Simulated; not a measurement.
Levels about the gap of amorphous Si24O47H2 (73 atoms in a cell of 1144 Å³, 2.07 g/cm³; zone centre alone, so wide bands show as single levels with stretches between that a denser mesh fills), at the geometry that PBE relaxed, where it gives -2.4 GPa on a denser mesh. Exact exchange is cut at the faces of this small cell, which leaves a finite-size error. The participation number counts the atoms over which a state spreads; weights are charges in smoothed Voronoi cells. The levels come from a single point, so bond lengths are those of that geometry. Method of the levels: PBE0, scalar-relativistic without spin-orbit coupling. Sampling: the zone centre alone; Fermi-Dirac width 0.01 eV; collinear spin, started from moments on atoms (the moments died out). The usual formal charges leave 4 electrons over, so the level spacing at the Fermi energy parts defect or band states and needn't be the band gap. At PBE the levels at both edges of the gap are localised (band-tail or defect states), and the nearest spread-out levels lie 4.7 eV apart at the zone centre. With spare charge at the zone centre alone, a hybrid can open a spacing that a denser mesh would close.

It comes from a melt-quench run on a machine-learned potential (CHGNet), relaxed afterwards by DFT. O atoms were pushed apart under 1.9 Å during the dynamics, to hinder bonds among them. The hot cell started wider than the set density and was brought back towards it in steps. It is the lowest in DFT energy of 2 quenches. It is a model cell: composition and starting density were chosen by hand, and all elements were melted together. No dispersion term was used. Its density started from a set value of 2.07 and ended at 2.07 g/cm³. The simulated quench (nominally 200 K/ps over its main leg) is rapid and tends to freeze in more defects than a deposited or slowly cooled glass has. Values belong to this one cell and scatter from quench to quench. The volume was held where the preparation left it, at a PBE pressure of -2.4 GPa (tension). Stress components on the final sampling reach 4.0 GPa.

```csv
"E - E(highest filled), eV",filling,spin,participation number,largest on,weight O,weight Si,weight H
-1.89,filled,dn,8.6,"O, 2 neighbours",0.93,0.04,0.03
-1.65,filled,up,7.7,"O, 2 neighbours",0.93,0.03,0.04
-1.65,filled,dn,7.7,"O, 2 neighbours",0.93,0.03,0.04
-0.87,filled,dn,7.7,"Si, 4 neighbours",0.54,0.45,0.00
-0.87,filled,up,7.7,"Si, 4 neighbours",0.54,0.45,0.00
0.00,filled,dn,2.2,"Si, 2 neighbours",0.32,0.68,0.00
0.00,filled,up,2.2,"Si, 2 neighbours",0.32,0.68,0.00
5.76,empty,up,2.3,"Si, 2 neighbours",0.32,0.68,0.00
5.76,empty,dn,2.3,"Si, 2 neighbours",0.32,0.68,0.00
6.10,empty,up,59.8,"O, 2 neighbours",0.72,0.26,0.02
6.10,empty,dn,59.8,"O, 2 neighbours",0.72,0.26,0.02
6.95,empty,dn,9.3,"Si, 4 neighbours",0.43,0.55,0.02
6.95,empty,up,9.3,"Si, 4 neighbours",0.43,0.55,0.02
7.42,empty,dn,28.8,"Si, 2 neighbours",0.63,0.36,0.01
```

Most localised among these is the filled level at -0.00 eV, on a Si atom, which has 2 neighbours (O 1.65 Å, O 1.69 Å).
